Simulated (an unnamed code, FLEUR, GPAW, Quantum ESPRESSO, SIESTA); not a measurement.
# One structure in several programs: Cr (P-1, 2 atoms in the cell)

Self-consistent single point, at a second geometry (lattice scaled by 0.98). First geometry:

```
CELL_PARAMETERS angstrom
      2.96890     0.00000     0.00000
      0.00000     2.96890     0.00000
      0.00000     0.00000     2.96890
ATOMIC_POSITIONS crystal
  Cr 0.00575 0.99602 0.99737
  Cr 0.49425 0.50398 0.50263
```
Moments meant for the start (each program seeds them in its own way; μB, in the order of the atoms Cr Cr): 3.0 3.0.

Shared settings, as the unnamed code writes them: kpoints.mp_grid.grid = 6 6 6; scf.occupations.method = gaussian; scf.occupations.width = 0.1 eV. Potentials and cutoffs stand in the table.

```
code                                                                                                                                model  ΔF from the first geometry (meV/atom)  pressure (GPa)  largest force (eV/Å)           cutoff
----------------  -----------------------------------------------------------------------------------------------------------------------  -------------------------------------  --------------  --------------------  ---------------
SIESTA            GGA PBE, numerical atomic orbitals DZP, PseudoDojo PBE standard norm-conserving potentials (rewritten from UPF to PSML)                                 -109.5          -17.57                 0.210      grid 350 Ry
GPAW                                                                                         PBE, GPAW PAW datasets PBE (gpaw-data 1.0.1)                                  -96.8          -15.26                 0.169           800 eV
unnamed                                                                                                                    PBE, PAW files                                  -52.6           -7.73                 0.201           420 eV
Quantum ESPRESSO                                                                          PBE, PSlibrary ultrasoft (PBE) pseudopotentials                                  -92.3          -14.89                 0.206            55 Ry
FLEUR                                                                        PBE, all-electron FLAPW (FLEUR), scalar-relativistic valence                                      –               –                 0.219  Kmax 3.6 1/bohr
```

For Quantum ESPRESSO (by 1.0 GPa) the energy change implies a higher mean pressure, against the two pressures, than for the other programs: a sign of finite-basis (Pulay) stress.

A dash marks a value that a program does not give, or that is left out as unsure.

On the unnamed code's run: the program's own search went on from the first solution to a lower state. The program warned that a starting moment was not kept.

The spread over the programs that give each value: ΔF from the first geometry within 56.9 meV/atom; pressure within 9.84 GPa; largest force within 0.050 eV/Å.

SIESTA uses small atom-centred bases, whose incompleteness enters pressures, forces and empty levels differently from a plane-wave cutoff. FLEUR treats all electrons, but the usual bases taken here (sphere radii, linearisation, local orbitals, empty states) were not tested for convergence, so the values are no reference for the others. The unnamed code's pressure is given at a fixed set of plane waves, as the other plane-wave codes print theirs; with its correction for the finite basis it is -7.64 GPa. In the pressure, SIESTA (by 2.67) and the unnamed code (by 7.16) lie more than 1 GPa from the median of the plane-wave programs.

The shared mesh is coarse (it stands for a supercell whose shortest vector is 17 Å), so the values are not converged in it.

The starting cell comes from a database of computed structures (which also holds hypothetical and non-ambient phases and stackings), without a prior relaxation at this level. Its atoms were displaced at random from the sites of space group no. 229. For this run, on top of that: lattice scaled by 0.98.

Left out of this page: Elk (not drawn, or without a comparable value).

Keys are those of the unnamed code.
